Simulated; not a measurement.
# Response to strain in ZnSe

Consider ZnSe in the zinc blende structure (space group F-43m, No. 216; a = 5.6333 Å). Axes: x, y, z lie along the cube axes.

Strains are applied to the cell and any free atomic positions relax; under biaxial strain the out-of-plane vector relaxes too.

Computed with PBEsol, no SOC.

Candidates:
(a) biaxial strain −0.50 %, plane normal [001], relaxed out of plane
(b) biaxial strain +2.00 %, plane normal [001], relaxed out of plane
(c) biaxial strain +3.00 %, plane normal [001], relaxed out of plane
(d) biaxial strain +2.50 %, plane normal [001], relaxed out of plane
(e) biaxial strain −2.50 %, plane normal [001], relaxed out of plane

Problem. Order them by out-of-plane strain, lowest first.

Solution. (c) biaxial strain +3.00 %, plane normal [001], relaxed out of plane (-3.67 %), (d) biaxial strain +2.50 %, plane normal [001], relaxed out of plane (-3.05 %), (b) biaxial strain +2.00 %, plane normal [001], relaxed out of plane (-2.43 %), (a) biaxial strain −0.50 %, plane normal [001], relaxed out of plane (+0.60 %), (e) biaxial strain −2.50 %, plane normal [001], relaxed out of plane (+2.93 %)

Stability against distortions was not tested.
